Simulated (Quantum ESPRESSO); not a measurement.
## A short convergence ladder for CsI (Pm-3m, 2 atoms in the cell)

```
CsI
1.0
    4.55629     0.00000     0.00000
    0.00000     4.55629     0.00000
    0.00000     0.00000     4.55629
Cs I
1 1
Direct
  0.00000   0.00000   0.00000
  0.50000   0.50000   0.50000
```

Base method: PBEsol, GBRV 1.5 ultrasoft (PBESOL) pseudopotentials (plane waves; Quantum ESPRESSO).

Base settings: ecutwfc = 40 Ry; ecutrho = 200 Ry; occupations = smearing; smearing = fermi-dirac; degauss = 0.000734986 Ry; potentials = {Cs: cs_pbesol_v1.uspp.F.UPF, I: i_pbesol_v1.uspp.F.UPF}; K_POINTS = automatic 6 6 6 0 0 0; conv_thr = 1e-09 Ry; mixing_beta = 0.5.

Core times come from one kind of shared machine, to one figure; runs under 30 s give none.

**The force threshold of a relaxation**

On CsI (P4mm, 2 atoms in the cell): one atom moved by 0.15 angstrom.

In this ladder: calculation = relax; tprnfor = default; tstress = default.

The mesh stays at the base's, so the ladder's end is converged at best in this setting alone.

Only quantities that move along the ladder and can be compared are tabulated.

```csv
forc_conv_thr,free energy less the last step's (meV/atom),largest force left (eV/Å),relaxation steps,core time / last (rough)
0.0078 Ry/bohr,3.68,0.0985,0,0.2
0.0019 Ry/bohr,0.00,0.0015,8,0.9
0.00078 Ry/bohr,0.00,0.0015,8,0.6
3.9e-05 Ry/bohr,0.00,0.0000,9,1
```

Coarsest forc_conv_thr that holds the largest force left within 0.02 eV/Å of the last step, with all finer ones: 0.0019 Ry/bohr; the step before is off by 0.099 eV/Å.

Coarsest forc_conv_thr that holds the free energy within 0.05 meV/atom of the last step, with all finer ones: 0.0019 Ry/bohr; the step before is off by 3.7 meV/atom.

On the base run: the starting cell has typed, rounded lattice constants, without a prior relaxation at this level. Its lattice was rescaled by up to half a per cent.
